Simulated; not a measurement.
Starting geometry of a relaxation of a model of amorphous Al50O75 on 4H silicon carbide (0001), as a machine-learned potential (CHGNet) left it. It is a model cell: composition and starting density were chosen by hand.

```xyz
221
Lattice="9.2823 0.0000 0.0000 0.0000 10.7182 0.0000 0.0000 0.0000 24.4257" Properties=species:S:1:pos:R:3 pbc="T T T"
C      0.0739     1.7163     0.3351
C      1.6341     4.4854     0.1783
C      0.0137     7.0884     0.3122
C      1.5981     9.7482     0.2688
C      3.1366     1.7999     0.2624
C      4.7439     4.4463     0.4363
C      3.0983     7.0576     0.3053
C      4.6376     9.7810     0.2393
C      6.2217     1.7044     0.3887
C      7.7782     4.4007     0.4531
C      6.2088     7.1027     0.4410
C      7.7782     9.7542     0.3986
C      0.0419    10.6989     2.8839
C      1.5815     2.6913     2.8072
C      0.0653     5.3552     2.8323
C      1.5801     8.0363     2.8447
C      3.1254     0.0047     2.8069
C      4.6792     2.6581     2.8835
C      3.1300     5.3568     2.8708
C      4.6502     8.0446     2.8252
C      6.2097    10.6762     2.8898
C      7.7731     2.6243     2.8689
C      6.2349     5.3460     2.9182
C      7.7882     8.0280     2.8990
C      1.5907     0.9189     5.3469
C      0.0232     3.6038     5.3463
C      1.5954     6.2925     5.3725
C      0.0514     8.9647     5.4199
C      4.6855     0.9125     5.3938
C      3.1340     3.5985     5.3552
C      4.6873     6.3015     5.3661
C      3.1398     8.9615     5.3668
C      7.7714     0.9211     5.4095
C      6.2416     3.6076     5.3887
C      7.7899     6.3188     5.3846
C      6.2512     8.9633     5.4190
C      0.0613     0.0913     7.9218
C      1.5766     2.7516     7.8457
C      0.0281     5.4339     7.8660
C      1.6237     8.1224     7.9589
C      3.1255     0.0545     7.9112
C      4.7020     2.7780     7.9070
C      3.1738     5.4105     7.8841
C      4.7167     8.1062     7.9296
C      6.2271     0.0699     7.9928
C      7.7650     2.7461     7.9733
C      6.2745     5.4772     7.8794
C      7.8443     8.1449     8.0665
Si     0.0500    10.6506     0.9856
Si     1.5815     2.7168     0.8843
Si     0.0374     5.2688     0.8993
Si     1.5303     7.9964     0.9532
Si     3.1178    10.7150     0.8871
Si     4.6998     2.6383     0.9883
Si     3.1411     5.2572     1.0031
Si     4.7124     7.9977     0.8915
Si     6.2041    10.6339     0.9867
Si     7.7881     2.6516     0.9382
Si     6.3090     5.3546     1.0098
Si     7.7272     7.9607     0.9912
Si     1.5863     0.9062     3.4328
Si     0.0226     3.5691     3.4301
Si     1.5797     6.2562     3.4661
Si     0.0361     8.9226     3.5091
Si     4.6722     0.8728     3.4806
Si     3.1260     3.5611     3.4546
Si     4.6909     6.2659     3.4586
Si     3.1264     8.9438     3.4481
Si     7.7608     0.8626     3.4954
Si     6.2424     3.5534     3.4762
Si     7.7973     6.2423     3.4776
Si     6.2190     8.8959     3.4979
Si     0.0473     0.0411     5.9875
Si     1.5736     2.7108     5.9031
Si     0.0362     5.3998     5.9433
Si     1.6005     8.0775     6.0014
Si     3.1291     0.0262     5.9495
Si     4.6921     2.7190     5.9531
Si     3.1495     5.3934     5.9435
Si     4.6936     8.0814     5.9764
Si     6.2332     0.0325     6.0295
Si     7.7766     2.7130     6.0040
Si     6.2469     5.4173     5.9523
Si     7.8005     8.0921     6.0745
Si     0.0687     1.8803     8.4486
Si     1.5757     4.5443     8.3014
Si     0.1397     7.1668     8.5176
Si     1.5689     9.9159     8.4861
Si     3.1363     1.8747     8.2634
Si     4.7768     4.5902     8.4335
Si     3.1706     7.1821     8.3931
Si     4.6679     9.9031     8.4351
Si     6.1874     1.8620     8.4964
Si     7.7787     4.5517     8.4638
Si     6.2928     7.2502     8.4711
Si     7.8122     9.9807     8.5967
Al     0.0846     5.0030    20.1548
Al     0.0440     1.9092    16.2478
Al     5.1685     4.5845    22.9776
Al     3.1561     0.1701    11.0167
Al     9.1468     0.0553    18.3979
Al     4.6296     8.0769    10.8355
Al     7.4258     4.3033    16.4979
Al     3.1065     2.2766    22.7803
Al     7.7629     2.6724    10.7905
Al     9.1961     7.0655    11.7718
Al     1.5394     6.9479    14.4737
Al     4.6633     9.1786    16.5597
Al     4.1732     4.7728    13.1672
Al     2.7759     0.8177    17.6885
Al     6.4744     5.6234    11.1839
Al     7.7468     9.5843    22.8648
Al     2.0239     8.4292    17.6515
Al     1.7082     3.0675    11.0001
Al     6.8668     0.5379    15.7325
Al     9.2270     1.8036    13.4659
Al     8.0686     5.8872    14.1566
Al     6.2074     7.2702    21.2920
Al     1.5346     9.4681    22.7306
Al     3.6625     6.2117    16.2556
Al     9.0324     6.9226    22.8026
Al     1.3787     2.2588    20.0771
Al     6.0802     6.7285    18.0659
Al     1.6441     7.2336    20.4262
Al     7.8253     2.6134    18.4803
Al     2.1803     5.8876    10.9999
Al     7.5589     8.0671    15.7139
Al     4.6558     9.8904    22.6967
Al     4.4338     1.5465    20.1131
Al     9.2715     9.3264    13.9164
Al     3.3308     9.5111    13.6191
Al     3.8154     9.2577    20.3360
Al     9.2608    10.1582    11.2764
Al     0.1408     1.3860    22.8304
Al     6.2226     1.5627    22.8770
Al     2.1061     5.2409    22.7025
Al     7.1507     2.8715    20.9272
Al     6.6368     2.8135    13.8468
Al     5.0436     7.3951    13.7681
Al     1.5486     3.7929    14.1207
Al     8.2349     8.1722    18.8631
Al     4.1928     2.9021    15.6327
Al     6.3893     0.0416    18.6813
Al     4.1277     5.0264    20.4609
Al     4.6742     3.1115    11.0122
Al     4.7420     3.8475    18.0897
O      4.2923     3.3260    19.7631
O      8.8520     8.6895    12.2421
O      4.6905     7.4485    17.0589
O      4.5603     8.9727    14.8194
O      0.2186     0.1713    12.9189
O      8.0215     1.6735    14.8874
O      6.8120     7.2770    19.6300
O      7.7489     2.3455    12.5145
O      6.1008     2.0935    10.2670
O      8.8326     3.3759    17.1107
O      9.1478     1.5812    19.4197
O      7.9286     5.9840    12.3444
O      5.2458     6.0540    12.4748
O      7.9253     1.8635    22.0991
O      6.0195     3.2815    22.1738
O      0.9833     3.0470    12.5842
O      3.2971     7.0568    10.1886
O      1.0895     2.2919    14.8957
O      7.8048     9.9123    19.3571
O      1.3738     3.9394    19.7166
O      6.6031     7.0843    14.5635
O      0.5200     6.9066    10.1582
O      4.8788     5.5264    18.8468
O      0.1558     2.1331    10.2370
O      1.4908     6.6139    12.5023
O      7.9089    10.3144    10.2170
O      0.0287    10.3674    22.3262
O      7.2657     5.9092    17.0234
O      4.2303     8.4037    12.4942
O      1.0831     0.8171    17.1992
O      5.3739     3.4477    12.6530
O      3.1808     1.9973    10.5785
O      2.7031     5.9611    20.9611
O      6.3538     3.3088    17.5365
O      0.3009     5.4204    21.9480
O      1.7676     8.8224    14.1523
O      5.0717     4.6101    10.1269
O      5.7161    10.5311    16.9562
O      0.4222     9.0394    18.0483
O      0.6571     5.2559    14.5392
O      0.1860     6.7336    19.5005
O      7.1307     8.2958    17.3895
O      6.3248    10.5170    22.3745
O      3.4594     4.0190    22.3100
O      2.9980     6.7691    23.4139
O      7.2591     4.3204    14.7006
O      3.1040     9.8060    17.1867
O      4.2335     4.5570    16.4912
O      7.6162     7.8766    22.2029
O      4.7950    10.5044    19.5185
O      1.4895     4.5130    10.0039
O      3.7477     2.1850    17.1673
O      6.1326     7.2263    10.2688
O      2.0999     7.0866    16.4168
O      4.4008     9.8013    10.2129
O      4.4149     1.3320    21.9338
O      7.8053     9.7567    15.0513
O      3.6340     6.3122    14.4183
O      9.0191     7.5151    14.7371
O      1.5839    10.1807    10.3788
O      2.9908     9.8934    21.8062
O      5.5576     1.9140    14.9993
O      2.7011     1.2028    19.4508
O      7.6609     4.4294    10.2543
O      5.3972     5.7331    21.6038
O      3.3011     3.6473    14.2877
O      3.2698     0.2614    12.7201
O      2.6809     8.2612    19.3732
O      7.8979     4.0005    19.8285
O      6.4226     1.7157    19.6396
O      7.8389     0.9492    17.3471
O      4.9451     8.4751    21.4554
O      3.0942     4.4136    11.7556
O      1.5515     1.9894    21.8754
O      1.0205     7.9672    21.9105
```

These are PBE, scalar-relativistic without spin-orbit coupling (plane waves to 420 eV, PAW) values and carry that method's errors. Sampling: a 2×1×1 Γ-centred mesh; Fermi-Dirac width 0.05 eV; no spin polarisation. The cell may change along c alone.

Cut-offs for bonds: C-C 1.78 Å, C-Si 2.19 Å, C-Al 2.17 Å, C-O 1.70 Å, Si-Si 2.60 Å, Si-Al 2.55 Å, Si-O 2.12 Å, Al-Al 2.66 Å, Al-O 2.28 Å, O-O 1.58 Å. Two cations that share two anions don't count as bonded, nor two that share one unless they lie closer than C-C 1.63 Å, C-Si 2.00 Å, C-Al 2.11 Å, Si-Si 2.38 Å, Si-Al 2.48 Å, Al-Al 2.59 Å.

Task: What does the relaxation do?

Result: The energy falls by 9 meV/atom in 16 steps, and the largest force component goes from 3.25 to 0.019 eV/Å. The calculation finished and met its thresholds. The volume changes by +0.6 %, to 2443.9 Å³ (the energy change holds a step of up to some meV/atom where a fresh plane-wave basis is taken at the new cell). Stress components of up to 1.6 GPa stay. Mean coordination at one set of cut-offs (metal atoms count anions alone where O, N, F or Cl are present; crystal and film together): C 3.96 to 3.96, Si 3.98 to 4.06, Al 4.32 to 4.26, O 3.04 to 3.00. A later run seeded with moments lost them.

Task: Which 6 atoms move most, and how (Å, apart from the cell's own change and a common shift)?

Result: 
```tsv
atom	dx	dy	dz
Si89	0.02	-0.02	-0.44
O168	-0.28	0.13	-0.04
O219	-0.16	0.07	0.26
Al145	0.16	-0.22	-0.04
O213	-0.10	-0.16	-0.07
O155	0.14	-0.10	-0.05
```
